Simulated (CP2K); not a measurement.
CP2K run on the (100) slab of ZrB2 (cut from a parent of space group no. 191; 6 atoms in the cell): self-consistent single point.

Method: PBE, GPW, DZVP-MOLOPT-SR-GTH basis, GTH-PBE potentials (GTH_POTENTIALS) run with CP2K.

The change in words: vacuum of 6 angstrom (first run: 14 Å); SURFACE_DIPOLE_CORRECTION: default → T. Reference geometry:
```
CELL_PARAMETERS angstrom
      3.18585     0.00000     0.00000
      0.00000     3.54765     0.00000
      0.00000     0.00000    18.59842
ATOMIC_POSITIONS crystal
  Zr 0.25000 0.00000 0.42583
  B  0.75000 0.50000 0.37638
  B  0.75000 0.50000 0.47528
  Zr 0.75000 0.00000 0.57417
  B  0.25000 0.50000 0.52472
  B  0.25000 0.50000 0.62362
```

Reference input (self-consistent single point, DFT PBE, GPW, DZVP-MOLOPT-SR-GTH basis, GTH-PBE potentials (GTH_POTENTIALS)): CUTOFF = 500 Ry; REL_CUTOFF = 50 Ry; SMEAR/METHOD = FERMI_DIRAC; ELECTRONIC_TEMPERATURE = 1160.45 K; KPOINTS/SCHEME = MONKHORST-PACK 5 4 1; GAMMA_CENTERED = T; XC_FUNCTIONAL = PBE; Zr/BASIS_SET = DZVP-MOLOPT-SR-GTH; Zr/POTENTIAL = GTH-PBE-q12; B/BASIS_SET = DZVP-MOLOPT-SR-GTH; B/POTENTIAL = GTH-PBE-q3; METHOD = GPW. This run's input differs from it in these lines:

```diff
@@ -11,2 +11,4 @@
     POTENTIAL_FILE_NAME GTH_POTENTIALS
+    SURFACE_DIPOLE_CORRECTION T
+    SURF_DIP_DIR Z
     &QS
@@ -64,3 +66,3 @@
     &CELL
-      ABC 3.18585000 3.54765000 18.59841700
+      ABC 3.18585000 3.54765000 10.59842100
       ALPHA_BETA_GAMMA 90.00000000 90.00000000 90.00000000
@@ -70,8 +72,8 @@
       SCALED
-      Zr       0.25000000     0.00000000     0.42582700
-      B        0.75000000     0.50000000     0.37637600
-      B        0.75000000     0.50000000     0.47527700
-      Zr       0.75000000     0.00000000     0.57417300
-      B        0.25000000     0.50000000     0.52472300
-      B        0.25000000     0.50000000     0.62362400
+      Zr       0.25000000     0.00000000     0.36983900
+      B        0.75000000     0.50000000     0.28306100
+      B        0.75000000     0.50000000     0.45661500
+      Zr       0.75000000     0.00000000     0.63016100
+      B        0.25000000     0.50000000     0.54338500
+      B        0.25000000     0.50000000     0.71693900
     &END COORD
```

Output, abridged:

```
 SCF WAVEFUNCTION OPTIMIZATION

  Step     Update method      Time    Convergence         Total energy    Change

 *******************************************************************************
 *   ___                                                                       *
 *  /   \                                                                      *
 * [ABORT]                                                                     *
 *  \___/       Dipole correction needs more vacuum space above the surface    *
 *    |                                                                        *
   [... lines left out ...]
 * / \                                                    surface_dipole.F:207 *
 *******************************************************************************

 ===== Routine Calling Stack =====

            9 calc_dipsurf_potential
            8 qs_ks_build_kohn_sham_matrix
            7 rebuild_ks_matrix
            6 qs_ks_update_qs_env
            5 scf_env_do_scf_inner_loop
            4 scf_env_do_scf
            3 qs_energies
            2 qs_forces
            1 CP2K
Abort(1) on node 0 (rank 0 in comm 0): application called MPI_Abort(MPI_COMM_WORLD, 1) - process 0
```

The program stopped with an error. 

The starting cell has typed, rounded lattice constants, without a prior relaxation at this level. The slab is cut from that crystal, and its faces are unrelaxed. Its lattice was rescaled by up to half a per cent. Values carry the incompleteness of an atom-centred basis.
